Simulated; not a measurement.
# By hand: energy of one form of RuTe over another

This concerns the energy of one form of RuTe over another. The value is E(A) − E(B), in meV per atom.

A: RuTe (CsCl type, Pm-3m), 2 atoms in the cell; this is a structure built by hand that this text hasn't matched to a measured one; metallic (partly filled levels) with PBE; spin state with PBE: run without spin.
```xyz
2
Lattice="3.3215 0.0000 0.0000 0.0000 3.3215 0.0000 0.0000 0.0000 3.3215" Properties=species:S:1:pos:R:3 pbc="T T T"
Ru     0.0000     0.0000     0.0000
Te     1.6608     1.6608     1.6608
```

B: RuTe (Pmma), 4 atoms in the cell; this is a structure built by hand that this text hasn't matched to a measured one; metallic (partly filled levels) with PBE; spin state with PBE: run without spin.
```
RuTe
1.0
    0.00000    -3.17865     0.00000
   -4.50766     0.00000     0.00000
    0.00000     0.00000    -5.94009
Ru Te
2 2
Direct
  0.00000   0.75000   0.13824
  0.00000   0.25000   0.86176
  0.50000   0.75000   0.76979
  0.50000   0.25000   0.23021
```

The program with PAW potentials; structures come from PBE relaxations, nuclei static, no net charge. The program runs with its default PAW set. Other levels take these structures. The lattices are those relaxed with PBE, so at other levels the solids can be strained, which adds to the spread. A dispersion term (D3(BJ), or D4 for r2SCAN) was computed beside these levels and is taken off wherever the name lacks it. Spin-orbit coupling is left out. No Hubbard U is applied.

Total energies of the cells in eV, at zero smearing width. They compare only within one column; the weights balance every element.

```csv
cell,atoms,weight,r2SCAN,PBEsol
A: RuTe (CsCl type),2,+2,-12884.52694,-12717.25276
B: RuTe (Pmma),4,−1,-25769.54067,-25434.59470
```

r2SCAN: 2 × (-12884.52694) − (-25769.54067) = 0.487 eV; dividing by 4 atoms gives 122 meV/atom.

PBEsol: 2 × (-12717.25276) − (-25434.59470) = 0.089 eV; dividing by 4 atoms gives 22 meV/atom.

What follows from the r2SCAN value: Against the thermal energy at 300 K, k_BT = 25.9 meV, the difference of 121.7 meV per atom is 4.7 k_BT. To turn the order at 1000 K, where k_BT = 86.2 meV, the higher one would need 1.4 k_B per atom more entropy.
